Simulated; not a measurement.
A 53-atom cell of Mo vacancy + Pd on the Mo site in bcc Mo, charge 0, off equilibrium (a step of a relaxation). Method: PBE, PAW (plane waves to 420 eV). 4×4×4 shifted k-points, no spin polarisation. The relaxation began from host sites. No random moves were made, so the site's symmetry is held.

```
53
Lattice="9.482 0.000 0.000 0.000 9.482 0.000 0.000 0.000 9.482" Properties=species:S:1:pos:R:3 pbc="T T T"
Pd     1.536     1.536     1.536
Mo    -0.031    -0.031     3.178
Mo     1.578     1.578     4.718
Mo     0.001     0.001     6.350
Mo     1.568     1.568     7.943
Mo    -0.031     3.178    -0.031
Mo     1.578     4.718     1.578
Mo    -0.025     3.174     3.174
Mo     1.572     4.739     4.739
Mo     0.005     3.155     6.324
Mo     1.578     4.742     7.907
Mo     0.001     6.350     0.001
Mo     1.568     7.943     1.568
Mo     0.005     6.324     3.155
Mo     1.578     7.907     4.742
Mo     0.006     6.327     6.327
Mo     1.582     7.916     7.916
Mo     3.178    -0.031    -0.031
Mo     4.718     1.578     1.578
Mo     3.174    -0.025     3.174
Mo     4.739     1.572     4.739
Mo     3.155     0.005     6.324
Mo     4.742     1.578     7.907
Mo     3.174     3.174    -0.025
Mo     4.739     4.739     1.572
Mo     3.173     3.173     3.173
Mo     4.742     4.742     4.742
Mo     3.153     3.153     6.330
Mo     4.749     4.749     7.902
Mo     3.155     6.324     0.005
Mo     4.742     7.907     1.578
Mo     3.153     6.330     3.153
Mo     4.749     7.902     4.749
Mo     3.155     6.323     6.323
Mo     4.747     7.898     7.898
Mo     6.350     0.001     0.001
Mo     7.943     1.568     1.568
Mo     6.324     0.005     3.155
Mo     7.907     1.578     4.742
Mo     6.327     0.006     6.327
Mo     7.916     1.582     7.916
Mo     6.324     3.155     0.005
Mo     7.907     4.742     1.578
Mo     6.330     3.153     3.153
Mo     7.902     4.749     4.749
Mo     6.323     3.155     6.323
Mo     7.898     4.747     7.898
Mo     6.327     6.327     0.006
Mo     7.916     7.916     1.582
Mo     6.323     6.323     3.155
Mo     7.898     7.898     4.747
Mo     6.325     6.325     6.325
Mo     7.909     7.909     7.909
```

Which atoms (counted from 1) feel the largest forces, and how much energy is released by the end of this relaxation?


```json
[
 {"atom": "Pd1", "Fx": "-0.15", "Fy": "-0.15", "Fz": "-0.15", "size (eV/Å)": "0.27"},
 {"atom": "Mo4", "Fx": "-0.01", "Fy": "-0.01", "Fz": "0.11", "size (eV/Å)": "0.11"},
 {"atom": "Mo12", "Fx": "-0.01", "Fy": "0.11", "Fz": "-0.01", "size (eV/Å)": "0.11"},
 {"atom": "Mo36", "Fx": "0.11", "Fy": "-0.01", "Fz": "-0.01", "size (eV/Å)": "0.11"}
]
```
Relaxation lowers the energy by 0.023 eV.
